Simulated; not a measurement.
# C with two functionals, uniaxial stress, 8 GPa compression along x

Start from C in the diamond structure (space group Fd-3m, No. 227; a = 3.572 Å). Axes: x, y, z lie along the cube axes.

(Cell as relaxed with PBE.)

Levels (PAW): PBE (420 eV, spin-orbit coupling left out); PBEsol (420 eV, no spin-orbit coupling).

Each level relaxes its own structure.

```json
[
 {"base": "volume per atom", "PBE": "5.69 Å³", "PBEsol": "5.61 Å³"},
 {"base": "lattice parameter a", "PBE": "3.572 Å", "PBEsol": "3.554 Å"},
 {"base": "band gap", "PBE": "4.13 eV", "PBEsol": "4.03 eV"}
]
```

One thing is altered: uniaxial stress, 8 GPa compression along x, with the cell and atoms free to relax against it.

```json
[
 {"quantity": "smallest direct gap", "PBE": "5.44 eV", "PBEsol": "5.43 eV"},
 {"quantity": "hole mass", "PBE": "0.52 mₑ along x, 0.29 mₑ across (at Γ)", "PBEsol": "0.53 mₑ along x, 0.28 mₑ across (at Γ)"},
 {"quantity": "mean lateral Poisson ratio", "PBE": "0.11", "PBEsol": "0.12"}
]
```

PBE's smallest direct gap lies 0.01 eV above PBEsol's. Neither level is exact; PBEsol is the comparison here, not a measurement.

Load acts through the strain it causes; cell and atoms are relaxed under it. Effective masses come from finite differences of ±0.01 Å⁻¹. Beyond what the load breaks, stability against distortions was not tested.
